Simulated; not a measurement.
Functionals compared on a constructed model of the (111) surface of fcc Ir, a pseudomorphic layer of Si in the host's stacking (bottom of the slab: a bare face, its two planes held), in the program (plane waves, PAW). The structure was relaxed with PBE; the other rows are single points on it. Cutoff 420 eV.

Set-up: 7 atoms, 13.3 Å thick at the start with caps and adatoms (thin: gaps and levels are the slab's own); mesh 16x16x1; 0.1 eV smearing; dipole correction on; 2 atoms held, the rest relaxed; start symmetry kept, larger cells not searched; no spin, no spin-orbit, no U. It is one candidate, not shown to be the stable structure of the face. These notes are the PBE run's.

| functional | work function of the top face (eV) | rough cost of the single point |
|---|---|---|
| PBE | 5.03 | – |
| RPBE | (withheld) | roughly 10 core-seconds |

**Question.** Complete the blanks.

**Answer.** 
- RPBE, work function of the top face (eV): 4.95

The program is a first-principles code.
